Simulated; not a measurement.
# A computed series for TaCo3: response to strain

The reference is TaCo₃ in the Cu3Au type structure (space group Pm-3m, No. 221; a = 3.591 Å; not spin-polarised; relaxed with 0.1 eV smearing). Axes: x, y, z lie along the cube axes.

Strains are applied to the cell and any free atomic positions relax; under biaxial strain the out-of-plane vector relaxes too.

Computed with plane-wave PAW DFT at the PBEsol level (unnamed code 420 eV), no spin-orbit coupling.

Notes on the quantities. pressure: mean of the normal stresses, compression positive; energy relative to the base: free energy F.

```tsv
change	space group	pressure	energy relative to the base	volume per atom
base	Pm-3m (No. 221)	0.0 GPa	0 meV/atom	11.57 Å³
biaxial strain −4.52 %, plane normal [001], relaxed out of plane	P4/mmm (No. 123)	15.3 GPa	+70 meV/atom	11.04 Å³
biaxial strain −0.53 %, plane normal [001], relaxed out of plane	P4/mmm (No. 123)	1.5 GPa	+0.8 meV/atom	11.51 Å³
biaxial strain −2.02 %, plane normal [110], relaxed out of plane	Cmmm (No. 65)	7.9 GPa	+17 meV/atom	11.27 Å³
isotropic strain −1.40 %	Pm-3m (No. 221)	12.6 GPa	+18 meV/atom	11.09 Å³
uniaxial strain ε_xx = −1.25 %	P4/mmm (No. 123)	3.5 GPa	+2.4 meV/atom	11.43 Å³
uniaxial strain ε_yy = −0.80 %	P4/mmm (No. 123)	2.2 GPa	+1.0 meV/atom	11.48 Å³
```

Whether these cells are dynamically stable was not tested. Starting moments died away, wholly or in part, for the base; another magnetic solution may exist. The final runs are not spin-polarised.
